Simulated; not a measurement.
For cubic perovskite CsSnI₃ (cubic high-temperature phase), PBEsol+SOC (plane waves, PAW) gives:

| Item | Result |
|---|---|
| lattice constant a | 6.135 Å |
| bulk modulus B0 | 18.0 GPa |

Q: What does r²SCAN+SOC (PAW) give for the same quantities?

A: 
- lattice constant a: 6.226 Å (rises by 1.5 %)
- bulk modulus: 17.0 GPa (drops by 5.6 %)

Changes are worked out from the printed values.

Unless a cell is named, each level is at its own relaxed cell (PBEsol+SOC 46.19, r²SCAN+SOC 48.26 Å³/atom).

Caveats: the relaxation could not lower the start's symmetry, so the cell can be a saddle point above a distorted one (PBEsol+SOC, r²SCAN+SOC). The program's density-functional and Hartree–Fock values are scalar-relativistic unless marked +SOC, with PAW data made under PBE.
